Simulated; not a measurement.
# NbP with two functionals, biaxial strain +2.60 %, plane normal [001], relaxed out of plane

Base system: NbP (space group I4_1md, No. 109; a = 3.347 Å, c = 11.430 Å; relaxed with 0.1 eV smearing). Axes: x, y, z lie along a, b, c of the conventional cell.

(Cell as relaxed with PBE.)

Levels (PAW): PBE (420 eV, scalar-relativistic without spin-orbit coupling); r2SCAN (500 eV, no SOC).

Each level relaxes its own structure.

```
base                        PBE      r2SCAN
-------------------  ----------  ----------
volume per atom        16.00 Å³    15.97 Å³
lattice parameter a  6.325 bohr  6.312 bohr
band gap                   zero        zero
```

Now apply this change: tensile biaxial strain of 2.60 % in the plane normal to [001], as in epitaxy on a mismatched substrate; the out-of-plane cell vector and the atoms relax.

| quantity | PBE | r2SCAN |
|---|---|---|
| out-of-plane strain | -2.17 % | ___ |
| pressure (mean of the normal stresses, compression positive) | -6.0 GPa | ___ |
| shortest interatomic distance | 4.830 bohr | ___ |

### Question
Predict the r2SCAN column.

### Answer

- out-of-plane strain, r2SCAN: -2.12 %
- pressure (mean of the normal stresses, compression positive), r2SCAN: -6.3 GPa
- shortest interatomic distance, r2SCAN: 4.822 bohr

PBE's out-of-plane strain lies 0.045 % below r2SCAN's; PBE's pressure lies 0.3 GPa above r2SCAN's; PBE's shortest interatomic distance lies 0.0074 bohr above r2SCAN's (0.2 %). Neither level is exact; r2SCAN is the comparison here, not a measurement.

Whether these cells are dynamically stable was not tested. All final runs are without spin polarisation. The zero gap is a property of the material: NbP is a Weyl semimetal, though its Weyl points appear only with spin-orbit coupling, which is left out here.
